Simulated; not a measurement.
The program is run on the (001) slab of Ru (cut from a parent of space group no. 194; 4 atoms in the cell), and the run fails. The aim is a self-consistent single point with DFT, PBE, plane waves, default PAW files.

Cell that was meant: a = 2.6442 Å, b = 2.6442 Å, c = 22.4022 Å, α = 90.00°, β = 90.00°, γ = 120.00°.

Part of the input:

Input:
```yaml
  dipole_correction: true
scf:
  occupations: { method: methfessel_paxton, width: 0.1 eV }
  max_iter: 3
output:
  forces: true
  eigenvalues: true
```

The program printed (abridged):

```
SCF iter   1: F=—  HF=-23512.606601 eV  |F-HF|=—  |Δ(HF+E_count)|=         —  Δρ=7.65e-3  dr2=2.76e-1  ethr=1.77e-3  p=0.000 e·Å  D=2.30e-13 V/Å  ΔV_dip=-0.00 eV  dr2_dipole=1.51e-18  V_vac-E_F(+/−)=4.66/4.66 eV  ⟨swp⟩=6.7  Hψ=6802  notcnv=0
all-band conjugate gradients solve this SCF's bands
efield: sawtooth ramp at fractional position 0.9500 (placed from the atoms, in the widest stretch of the axis that holds none …
   [... lines left out ...]
SCF iter   2: F=—  HF=-23512.602181 eV  |F-HF|=—  |Δ(HF+E_count)|=   4.42e-3  S|Δr|=    0.00e0  Δρ=2.10e-3  dr2=1.52e-2  ethr=4.32e-4  p=-0.000 e·Å  D=-3.41e-8 V/Å  ΔV_dip=0.00 eV  dr2_dipole=1.52e-13  V_vac-E_F(+/−)=5.04/5.04 eV  ⟨swp⟩=6.0  Hψ=4129  notcnv=0
SCF iter   3: F=—  HF=-23512.602226 eV  |F-HF|=—  |Δ(HF+E_count)|=   4.44e-5  S|Δr|=    0.00e0  Δρ=1.07e-3  dr2=4.70e-3  ethr=2.38e-5  p=0.000 e·Å  D=7.98e-9 V/Å  ΔV_dip=-0.00 eV  dr2_dipole=4.12e-13  V_vac-E_F(+/−)=5.08/5.08 eV  ⟨swp⟩=5.4  Hψ=3916  notcnv=0
Error: did not converge after 3 iterations: dr2 = 4.70e-3 (threshold 1.00e-7), under the density mixer `msr1`, which `scf.mixing.algorithm: auto` chose by the deck's other keys (type `scf.mixing.algorithm: msr1` to keep it); raise `scf.max_iter`, which need not help a stalled SCF, or adjust the mixing (`scf.mixing`) or, under a smearing, its width (`scf.occupations.width`, in either direction: another width is another result); this SCF holds its density and magnetisation to the symmetry operations that it keeps, and cannot end on a state that breaks one of them: if the state sought breaks one, re-run with `crystal.symmetry.detect: false`, without `crystal.symmetry.time_reversal: [...]
```

**Question.** Diagnose the run.

**Answer.** The fault is an iteration limit that is too low. The loop is cut before its threshold is met, so whatever is printed at the end is not self-consistent. To fix it, raise the limit, or leave it to the default. The run ended unconverged after 3 iterations.

The sound input it was made from differs as follows (other fixes are possible):
```diff
-  max_iter: 3
```

With that input, the run converged in 8 iterations: free energy E − TS (on the zero of these files) -23512.6015 eV; Fermi level (on the code's own zero) 6.44 eV; largest force (vector length) 0.568 eV/Å (DFT, PBE, plane waves, default PAW files).

On the sound input: the starting cell comes from a database of computed structures (which also holds hypothetical and non-ambient phases and stackings), without a prior relaxation at this level. The slab is cut from that crystal, and its faces are unrelaxed. Its lattice was rescaled in the plane by a random factor within 2.5 % of one. Spin polarisation is off.
